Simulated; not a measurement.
(GaN)6/(InN)4 zinc blende (110) superlattice on InN (GaN and InN held in this type, which need not be the stable form)

A (110) superlattice of 6 layers of GaN and 4 of InN (both in the zinc blende type), in-plane lattice that of InN; the cell holds Ga6N10In4 (GaN and InN held in this type, which need not be the stable form).

Method: PBE (plane waves to 420 eV, PAW). Scalar-relativistic, without spin–orbit coupling; PBE gaps are too small against experiment. Its k-point mesh 9×6×2, Fermi–Dirac width 0.01 eV.

- period = 16.41 Å
- in-plane lattice vector = 3.570 Å
- PBE gap of the superlattice over the mesh and listed points off it = under 0.05 eV, a closing that PBE's small gaps can cause

```xyz
20
Lattice="3.5702 0.0000 0.0000 0.0000 5.0486 0.0000 0.0000 0.0000 16.4139" Properties=species:S:1:pos:R:3 pbc="T T T"
Ga     0.0000    -0.0104    -0.0784
N      1.7851     1.1530    -0.0468
Ga     1.7851     2.4580     1.4758
N      0.0000     3.7031     1.4463
Ga     0.0000    -0.0761     3.0122
N      1.7851     1.1782     3.0277
Ga     1.7851     2.4482     4.5801
N      0.0000     3.7025     4.5646
Ga     0.0000    -0.0663     6.1166
N      1.7851     1.1788     6.1460
Ga     1.7851     2.5139     7.6707
N      0.0000     3.6773     7.6391
In     0.0000     0.0778     9.3207
N      1.7851     1.3885     9.2915
In     1.7851     2.6336    11.0964
N      0.0000     3.9022    11.1265
In     0.0000     0.1093    12.9098
N      1.7851     1.3779    12.8797
In     1.7851     2.6021    14.6855
N      0.0000     3.9128    14.7147
```
